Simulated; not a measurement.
CdGa2Se4: response to strain

The reference is CdGa$_{2}$Se$_{4}$ (space group I-4, No. 82; a = 5.868 Å, c = 10.979 Å). Axes: x, y, z lie along a, b, c of the conventional cell.

Strains are applied to the cell and any free atomic positions relax.

The values are results of PBE, without spin-orbit coupling, not measurements.

Notes on the quantities. pressure: mean of the normal stresses, compression positive.

```csv
case,electron mass,volume per atom,band gap,pressure
base,"0.17 mₑ along c, 0.13 mₑ across (at Γ)",27.00 Å³,1.34 eV,-0.01 GPa
uniaxial strain ε_zz = −3.00 %,"0.19 mₑ along z, 0.12 mₑ across (at Γ)",26.19 Å³,…,…
uniaxial strain ε_zz = −2.25 %,"0.18 mₑ along z, 0.12 mₑ across (at Γ)",26.40 Å³,1.39 eV,0.79 GPa
uniaxial strain ε_zz = −1.50 %,"0.18 mₑ along z, 0.12 mₑ across (at Γ)",26.60 Å³,1.37 eV,0.51 GPa
uniaxial strain ε_zz = −0.75 %,"0.17 mₑ along z, 0.12 mₑ across (at Γ)",26.80 Å³,1.36 eV,…
```

**Question.** What belongs in the blanks?

**Answer.** 
- uniaxial strain ε_zz = −3.00 %, band gap: 1.40 eV
- uniaxial strain ε_zz = −3.00 %, pressure: 1.07 GPa
- uniaxial strain ε_zz = −0.75 %, pressure: 0.25 GPa

Masses are band curvatures over ±0.01 Å⁻¹ around the edge. Stability against distortions was not tested.
